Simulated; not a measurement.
```
CELL_PARAMETERS angstrom
      0.00000     6.16055     6.16055
      6.15970     0.00000     6.16055
      6.15970     6.16055     0.00000
ATOMIC_POSITIONS crystal
  Pb 0.00000 0.00000 0.00000
  Sn 0.00000 0.00000 0.50000
  Pb 0.00000 0.50000 0.00000
  Pb 0.00000 0.50000 0.50000
  Pb 0.50000 0.00000 0.00000
  Sn 0.50000 0.00000 0.50000
  Sn 0.50000 0.50000 0.00000
  Pb 0.50000 0.50000 0.50000
  Se 0.25267 0.24733 0.25267
  Se 0.25278 0.24722 0.74722
  Se 0.25000 0.75000 0.25000
  Se 0.25267 0.75267 0.74733
  Se 0.74733 0.24733 0.25267
  Se 0.75000 0.25000 0.75000
  Se 0.74722 0.75278 0.25278
  Se 0.74733 0.75267 0.74733
```

The mixing enthalpy is taken against the end members in the rock salt type (which need not be the stable form of SnSe), relaxed in the same cell and mesh, with SnSe held in the symmetric form, which may not be a minimum.

Method: PBE (plane waves to 420 eV, PAW). Spin–orbit coupling is left out; with elements this heavy it can move edges by tenths of an eV. Its k-point mesh 4×4×4, Fermi–Dirac width 0.01 eV.

Give the composition and order of this alloy cell, and its volume, bond lengths, mixing enthalpy and gap.

A 16-atom cell of (Pb,Sn)Se started in the rock salt structure, site fractions Pb 0.625, Sn 0.375, short-range order -0.24 in the first shell of the mixed sites (0 is random, a negative value favours unlike neighbours), space group I4/mmm at the end, an ordered arrangement that its symmetry holds.
* **volume per atom**: 29.22 Å³
* **Pb–Se bonds**: 3.087 Å on average, from 3.080 to 3.114 (30)
* **Se–Sn bonds**: 3.069 Å on average, from 3.046 to 3.080 (18)
* **mixing enthalpy per site of the mixed sublattice**: 11 meV
* **departure of the mean lattice parameter from Vegard's line**: under 0.15 %, inside the noise of the relaxations
* **PBE gap over the mesh and listed points off it**: closed or nearly so
